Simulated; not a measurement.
## TlBr, response to strain

Consider TlBr in the CsCl type structure (space group Pm-3m, No. 221).

```
TlBr
1.0
    4.05322     0.00000     0.00000
    0.00000     4.05322     0.00000
    0.00000     0.00000     4.05322
Tl Br
1 1
Cartesian
  0.00000   0.00000   0.00000
  2.02661   2.02661   2.02661
```

Cartesian axes are those of the cell as printed.

Strains are applied to the cell and any free atomic positions relax; under biaxial strain the out-of-plane vector relaxes too.

Computed with PBE, scalar-relativistic without spin-orbit coupling.

```json
[
 {"biaxial strain, plane normal [111], relaxed out of plane (%)": "-2.5", "out-of-plane strain (%)": "4.21"},
 {"biaxial strain, plane normal [111], relaxed out of plane (%)": "-2.08", "out-of-plane strain (%)": "?"},
 {"biaxial strain, plane normal [111], relaxed out of plane (%)": "-1.67", "out-of-plane strain (%)": "2.45"},
 {"biaxial strain, plane normal [111], relaxed out of plane (%)": "-1.25", "out-of-plane strain (%)": "1.73"},
 {"biaxial strain, plane normal [111], relaxed out of plane (%)": "-0.83", "out-of-plane strain (%)": "1.05"},
 {"biaxial strain, plane normal [111], relaxed out of plane (%)": "-0.42", "out-of-plane strain (%)": "0.50"},
 {"biaxial strain, plane normal [111], relaxed out of plane (%)": "0", "out-of-plane strain (%)": "0.00"}
]
```

### Question
Fit ε⊥ = −νε + γε² (strains in %) to the rows shown and predict the withheld row.

### Answer
Least squares on the printed values gives ν = 1.06 (the biaxial Poisson response) and γ = 0.247 (largest residual 0.02 %); this predicts 3.28 %, and the run gives 3.23 %, 0.05 lower.

Whether these cells are dynamically stable was not tested.
